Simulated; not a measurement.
Start from Sr in the fcc (Cu type) structure (space group Fm-3m, No. 225; a = 6.0289 Å). Axes: x, y, z lie along the cube axes.

Level of theory: PBE/PAW, no spin-orbit coupling.

For the base:

| Property | Result |
|---|---|
| Volume per atom | 54.78 Å³ |
| Band gap | zero |

One thing is altered: biaxial strain −0.50 %, plane normal [001], relaxed out of plane (Cartesian); in-plane vectors clamped, the third vector and the atoms free.

### Question
What does the calculation give for the volume per atom, band gap and energy relative to the base after the change?

### Answer
The volume per atom decreases by 0.149 Å³ (54.78 Å³ → 54.64 Å³); the band gap remains zero; the energy stays essentially unchanged.

No phonon test of stability was made.
